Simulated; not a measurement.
Start from Pt in the fcc (Cu type) structure (space group Fm-3m, No. 225; a = 3.9721 Å; relaxed with 0.1 eV smearing). Axes: x, y, z lie along the cube axes.

(Cell as relaxed with PBE.)

Levels (PAW): PBE (420 eV, no SOC); r2SCAN (500 eV, no SOC).

Each level relaxes its own structure.

```
base                        PBE      r2SCAN
-------------------  ----------  ----------
volume per atom        15.67 Å³    15.31 Å³
lattice parameter a  7.506 bohr  7.449 bohr
band gap                   zero        zero
```

One thing is altered: tensile biaxial strain of 4.02 % in the plane normal to [110], as in epitaxy on a mismatched substrate; the out-of-plane cell vector and the atoms relax.

```json
[
 {"quantity": "ratio −ε⊥/ε∥", "PBE": "0.82", "r2SCAN": "(withheld)"},
 {"quantity": "energy relative to the base (free energy F)", "PBE": "+51 meV/atom", "r2SCAN": "(withheld)"}
]
```

Predict the r2SCAN column.


- ratio −ε⊥/ε∥, r2SCAN: 0.84
- energy relative to the base (free energy F), r2SCAN: +52 meV/atom

PBE's energy relative to the base lies 1.7 meV/atom below r2SCAN's. Neither level is exact; r2SCAN is the comparison here, not a measurement.

A biaxial case was relaxed in a doubled cell and then solved in the primitive one. Whether these cells are dynamically stable was not tested. The final runs are not spin-polarised. Pt lies near a magnetic instability that expansion can trigger; it was not tested.
